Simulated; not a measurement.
Start from LiF in the rock salt structure (space group Fm-3m, No. 225).

```
CELL_PARAMETERS angstrom
      0.00000     2.03401     2.03401
      2.03401     0.00000     2.03401
      2.03401     2.03401     0.00000
ATOMIC_POSITIONS crystal
  Li 0.00000 0.00000 0.00000
  F  0.50000 0.50000 0.50000
```

Cartesian axes are those of the cell as printed.

Computed with PBE (PAW; 420 eV plane waves; spin-orbit coupling left out).

One thing is altered: compressive biaxial strain of 2.50 % in the plane normal to [111], as in epitaxy on a mismatched substrate; the out-of-plane cell vector and the atoms relax.

Q: What happens to the energy relative to the base and ratio −ε⊥/ε∥?

A: The energy grows by 5.8 meV/atom; the ratio −ε⊥/ε∥ comes out as 0.36.

No phonon test of stability was made.
